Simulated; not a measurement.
System: spinel ZnAl2O4. Method: BLYP (PAW).

Numerical settings: plane-wave cutoff 520 eV, 8×8×8 k mesh, Fermi–Dirac smearing 0.01 eV, scalar-relativistic PAW data made under PBE.

Response to compression and expansion:

Shape and atoms are relaxed at each volume.

```
V (Å³/atom)  P (GPa)  direct gap at Γ (eV)
-----------  -------  --------------------
9.556           8.00                 4.191
9.755           3.79                 4.032
9.954           0.00                 3.878
10.153         -3.41                 3.728
10.352         -6.49                 3.582
```

A straight line through the gaps at Γ against ln V gives a volume deformation potential dE_g(Γ)/d ln V of -7.6 eV: the gap at Γ widens under compression.

Note: the bulk modulus comes from volumes at which shape and atoms were relaxed.

The program is an electronic-structure code.
